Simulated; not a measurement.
The reference is ZnS in the wurtzite structure (space group P6_3mc, No. 186; a = 3.845 Å, c = 6.305 Å). Axes: x lies along a and z along c of the hexagonal cell.

Computed with PBE (PAW, scalar-relativistic without spin-orbit coupling).

Now apply this change: the cell is compressed by 1.80 % along x with no lateral relaxation; the atoms relax in the strained cell.

Q: Predict the stress tensor and what it implies for the stiffness.

A: Stress of the strained cell less that of the base (GPa, compression positive):
```
   2.15    0.00    0.00
   0.00    0.97    0.00
   0.00    0.00    0.73
```

Then −Δσ_ii/ε with ε = -0.0180 gives secant stiffness values (nonlinear terms included at this strain): C11 ≈ 120 GPa, C12 ≈ 54 GPa and C13 ≈ 40 GPa.

No phonon test of stability was made.
